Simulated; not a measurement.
H on several surfaces, at the site that PBE finds strongest, against ½ H2(g): adsorption energy (eV) by functional, in the program (plane waves, PAW). All structures are PBE's; the other columns are single points with references at the same level. No spin-orbit coupling, Hubbard U or dispersion.

Host crystal: rock-salt TiC, a metal or without a clear band gap (PBE).

```
system                                                                                     PBE   RPBE  r2SCAN
---------------------------------------------------------------------------------------  -----  -----  ------
fcc Pd (111), hollow Pd-Pd-Pd over Pd at depth 4.5 Å, 27 Å² an adsorbate                 -0.62  -0.45   -0.70
fcc Au (111), hollow Au-Au-Au over Au at depth 4.8 Å, 30 Å² an adsorbate                  0.17   0.34    0.15
bcc W (110), hollow W-W-W, 29 Å² an adsorbate                                            -0.80  -0.67   -0.89
fcc Cu (100), hollow Cu-Cu-Cu-Cu over Cu at depth 1.8 Å, 26 Å² an adsorbate              -0.15   0.00   -0.23
bcc Ta (110), hollow Ta-Ta-Ta, 31 Å² an adsorbate                                        -0.97  -0.85   -1.10
hcp Co, ferromagnetic (0001), hollow Co-Co-Co, 22 Å² an adsorbate                        -0.54  -0.37       –
rock-salt TiC (100) (cut with C + Ti on top), top C, 38 Å² an adsorbate                  -0.47  -0.32   -0.51
hcp Ti (0001), hollow Ti-Ti-Ti over Ti at depth 2.2 Å, 30 Å² an adsorbate                -1.09  -0.99   -1.24
hcp Ru (0001), hollow Ru-Ru-Ru, 26 Å² an adsorbate                                       -0.64  -0.48   -0.70
fcc Ni, ferromagnetic (111), hollow Ni-Ni-Ni over Ni at depth 4.0 Å, 21 Å² an adsorbate  -0.56  -0.39       –
bcc Mo (110), hollow Mo-Mo-Mo, 28 Å² an adsorbate                                        -0.75  -0.62   -0.82
fcc Pt (111), hollow Pt-Pt-Pt over Pt at depth 4.6 Å, 27 Å² an adsorbate                 -0.46  -0.30   -0.54
```

The rows are a random draw from the class, without slabs that broke up, higher cuts of a face and adsorbates that left their site. Mean shift from PBE over these rows: RPBE 0.15 eV (from 0.10 to 0.18, 12 rows); r2SCAN -0.08 eV (from -0.15 to -0.02, 10 rows).

The program is an electronic-structure code.
